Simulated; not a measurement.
**MoSe2, response to strain**

Start from MoSe2 in the 2H-MoS2 type structure (space group P6_3/mmc, No. 194; layered, stacked along the Cartesian z axis).

```
CELL_PARAMETERS angstrom
      3.30541     0.00000     0.00000
     -1.65270     2.86257     0.00000
      0.00000     0.00000    13.09573
ATOMIC_POSITIONS crystal
  Mo 0.33333 0.66667 0.25000
  Mo 0.66667 0.33333 0.75000
  Se 0.33333 0.66667 0.62344
  Se 0.66667 0.33333 0.12344
  Se 0.66667 0.33333 0.37656
  Se 0.33333 0.66667 0.87656
```

Cartesian axes are those of the cell as printed.

Strains are applied to the cell and any free atomic positions relax; under biaxial strain the out-of-plane vector relaxes too.

Calculations: plane-wave PAW DFT at the r2SCAN+rVV10 level (unnamed code 500 eV), no SOC.

Notes on the quantities. pressure: mean of the normal stresses, compression positive.

```json
[
 {"change": "base", "band gap": "0.98 eV", "hole mass": "1.2 mₑ along c, 0.83 mₑ across (at Γ)", "volume per atom": "20.65 Å³", "pressure": "0.0 kbar"},
 {"change": "biaxial strain −3.43 %, plane normal [001], relaxed out of plane", "band gap": "1.11 eV", "hole mass": "1.4 mₑ out of plane, 0.70 mₑ in plane (at K)", "volume per atom": "19.58 Å³", "pressure": "58.2 kbar"},
 {"change": "biaxial strain +1.12 %, plane normal [001], relaxed out of plane", "band gap": "0.94 eV", "hole mass": "1.3 mₑ out of plane, 0.73 mₑ in plane (at Γ)", "volume per atom": "21.00 Å³", "pressure": "-16.2 kbar"},
 {"change": "biaxial strain +4.55 %, plane normal [001], relaxed out of plane", "band gap": "0.39 eV", "hole mass": "2.2 mₑ out of plane, 0.53 mₑ in plane (at Γ)", "volume per atom": "22.11 Å³", "pressure": "-58.8 kbar"},
 {"change": "isotropic strain −2.91 %", "band gap": "0.86 eV", "hole mass": "1.2 mₑ along c, 0.87 mₑ across (at Γ)", "volume per atom": "18.90 Å³", "pressure": "66.7 kbar"},
 {"change": "isotropic strain −2.71 %", "band gap": "0.87 eV", "hole mass": "1.2 mₑ along c, 0.87 mₑ across (at Γ)", "volume per atom": "19.02 Å³", "pressure": "60.9 kbar"}
]
```

Effective masses come from finite differences of ±0.01 Å⁻¹. Gaps are read on the SCF mesh and a high-symmetry path. Whether these cells are dynamically stable was not tested.
